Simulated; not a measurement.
Start from BN in the zinc blende structure (space group F-43m, No. 216).

```yaml
crystal:
  lattice:
    - [0.00000, 1.80284, 1.80284]
    - [1.80284, 0.00000, 1.80284]
    - [1.80284, 1.80284, 0.00000]
  atoms:
    - { symbol: B, position: [0.00000, 0.00000, 0.00000] }
    - { symbol: N, position: [0.25000, 0.25000, 0.25000] }
```

Cartesian axes are those of the cell as printed.

Calculations: DFT with PBEsol, PAW potentials and a 420 eV plane-wave cutoff, no spin-orbit coupling.

For the base:

The band gap is 4.30 eV.

Perturbation: uniaxial strain ε_zz = −3.00 %, all other strain components held at zero; the atoms relax in the strained cell.

Task: Predict the new hole mass and band gap.

Result: The hole mass of the top valence band at Γ is about 0.5 mₑ along x, y and z, with no difference between the axes resolved; the band gap shrinks by 0.524 eV to 3.77 eV.

Effective masses come from finite differences of ±0.01 Å⁻¹. Whether these cells are dynamically stable was not tested.
